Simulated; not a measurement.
A periodic model of amorphous Al$_{28}$O$_{43}$Sr:

```
Al28SrO43
1.0
    9.22557    -0.46021     0.41404
   -0.46021     9.43714    -0.05887
    0.41404    -0.05887     9.40561
Al O Sr
28 43 1
Direct
  0.39209   0.95833   0.46081
  0.94365   0.97601   0.28400
  0.89658   0.04362   0.90121
  0.35934   0.78084   0.88879
  0.69966   0.83463   0.40461
  0.54988   0.25094   0.02085
  0.91569   0.01293   0.61152
  0.75433   0.18457   0.23937
  0.47212   0.24580   0.60427
  0.10351   0.29744   0.72174
  0.49727   0.52932   0.04777
  0.28636   0.11864   0.86738
  0.22949   0.95087   0.13065
  0.13156   0.79185   0.43321
  0.76264   0.44101   0.78538
  0.69847   0.43286   0.47019
  0.59514   0.02897   0.75213
  0.04798   0.53201   0.93959
  0.80881   0.68443   0.60731
  0.06888   0.22114   0.07842
  0.13499   0.82285   0.73194
  0.19566   0.49031   0.23601
  0.65497   0.75068   0.90800
  0.14088   0.18095   0.41318
  0.44177   0.77240   0.20329
  0.04474   0.53104   0.54075
  0.41755   0.27693   0.29395
  0.87900   0.77470   0.09637
  0.74519   0.63496   0.78422
  0.10654   0.60394   0.36777
  0.26844   0.93332   0.82741
  0.99654   0.93983   0.75667
  0.86818   0.15752   0.06713
  0.78439   0.34347   0.33013
  0.85684   0.48794   0.57624
  0.51068   0.06138   0.58984
  0.51753   0.84564   0.36360
  0.11550   0.41754   0.07586
  0.01544   0.71359   0.60017
  0.08196   0.17589   0.88064
  0.32573   0.12296   0.40838
  0.02968   0.18810   0.57956
  0.79521   0.88004   0.97325
  0.24774   0.12723   0.06243
  0.84423   0.79184   0.28230
  0.42603   0.35992   0.11791
  0.95687   0.40932   0.81805
  0.03913   0.15323   0.26219
  0.50003   0.35955   0.44624
  0.17826   0.67592   0.84722
  0.77468   0.86808   0.57426
  0.04050   0.90591   0.11809
  0.64860   0.40890   0.95156
  0.49453   0.13738   0.87915
  0.56881   0.17307   0.19074
  0.23250   0.34561   0.33879
  0.03679   0.95520   0.44484
  0.37908   0.86178   0.05714
  0.26661   0.87019   0.29726
  0.54529   0.85089   0.80386
  0.60574   0.69583   0.09512
  0.76824   0.03109   0.34507
  0.17641   0.45380   0.62118
  0.30560   0.24667   0.71952
  0.44748   0.61290   0.89101
  0.62416   0.36176   0.66261
  0.35572   0.59951   0.18971
  0.26835   0.82889   0.56549
  0.78383   0.08900   0.75788
  0.66705   0.62983   0.48432
  0.91816   0.61581   0.03301
  0.42068   0.57005   0.63061
```

Methods: PBE, scalar-relativistic without spin-orbit coupling; r2SCAN, scalar-relativistic without spin-orbit coupling; HSE06, scalar-relativistic without spin-orbit coupling. Neutral PBE cell, which sets geometry, pressure and energy: sampling: a 2×2×2 Γ-centred mesh; Fermi-Dirac width 0.02 eV; no spin polarisation. Exact exchange is cut at the faces of this 9 Å cell, which leaves hybrid gaps a finite-size error.

A CHGNet melt-quench gave the starting glass, which DFT then relaxed. O atoms were pushed apart during the dynamics, to hinder bonds among them. The hot cell started wider than the set density and was brought back towards it in steps. It is the lowest in DFT energy of 2 quenches. It is a model cell: composition and starting density were chosen by hand, and all elements were melted together. No dispersion term was used. The quench was far faster than any real one, so the model tends to hold more defects than a real film. A cell of this size samples the disorder only roughly. Volume and shape were free in the relaxation.

**Question.** Give the pressure, the energy against reference phases and the spacing of the highest filled and lowest empty levels.

**Answer.** 
| Item | Value |
|---|---|
| Pressure on a 2×2×2 Γ-centred mesh | 0.06 GPa |
| Largest force and stress component on that mesh (the relaxation ran on the zone centre alone) | 0.03 eV/Å and 0.1 GPa |
| Energy relative to corundum + rock-salt SrO (lowest mix at this level among the phases computed, not always the ambient ones) | 0.122 eV/atom |
| Level gap on a 2×2×2 Γ-centred mesh (PBE) | 3.45 eV |
| Level gap at the zone centre (PBE) | 3.44 eV |
| Level gap at the zone centre (r2SCAN) | 4.08 eV |
| Level gap at the zone centre (HSE06) | 5.13 eV |
| Distance between the nearest levels spread over more than a fifth of the atoms or a third of the atoms of their main element (six at least) (PBE, zone centre) | 4.16 eV |

**Question.** At PBE and the zone centre, how localised are the states just below and above the Fermi level (participation number: the atoms over which a state spreads)?

**Answer.** The highest filled state is spread over 1.8 atoms' worth, largest on O34, with weights by element (charge in smoothed Voronoi cells) O 0.95, Al 0.05, Sr 0.00. The lowest empty state is spread over 66.5 atoms' worth, largest on Sr72, with weights by element (charge in smoothed Voronoi cells) O 0.60, Al 0.38, Sr 0.03.

At PBE the levels at the filled edge of the gap are localised (band-tail or defect states), and the nearest spread-out levels lie 4.2 eV apart at the zone centre.

Neighbours within Al-Al 2.66 Å, Al-O 2.36 Å, Al-Sr 3.42 Å, O-O 1.58 Å, O-Sr 3.13 Å, Sr-Sr 4.18 Å count as bonded. Two cations that share two anions don't count as bonded, nor two that share one unless they lie closer than Al-Al 2.59 Å, Al-Sr 3.33 Å, Sr-Sr 4.07 Å.

Added carriers, by the program with PBE, scalar-relativistic without spin-orbit coupling on the zone centre alone. Charged cells keep the cell fixed and stand in a uniform background, with no image correction, at a width of 0.01 eV; where the count is odd the moment is locked at 1 μB, unless the neutral cell bore moments. Each starts from the undistorted neutral geometry alone. PBE's self-interaction favours spread-out carriers, so it can miss traps that a hybrid finds.

**Question.** What happens at PBE when the cell takes an extra electron and the atoms relax?

**Answer.** Relaxation lowers the charged cell by 0.01 eV. The largest moves are Al18 0.02 Å, Al10 0.02 Å, O38 0.02 Å, Al6 0.01 Å. The level that holds the added charge spreads over 65.3 atoms' worth, most on Al18 (weight 0.03): a carrier spread over the cell. No bond crosses its cut-off with a change of over 0.15 Å (metal-metal contacts aside). Made neutral again at that geometry, the cell lies +0.02 eV from the neutral start.

**Question.** What happens at PBE when the cell takes a hole and the atoms relax?

**Answer.** Relaxation lowers the charged cell by 0.12 eV. The largest moves are O34 0.10 Å, O48 0.08 Å, Al16 0.07 Å, Al8 0.07 Å. The level that was emptied spreads over 4.2 atoms' worth, most on O34 (weight 0.46): a localised (trapped) carrier, which neighbours of that atom can share. No bond crosses its cut-off with a change of over 0.15 Å (metal-metal contacts aside). Made neutral again at that geometry, the cell lies +0.23 eV from the neutral start.
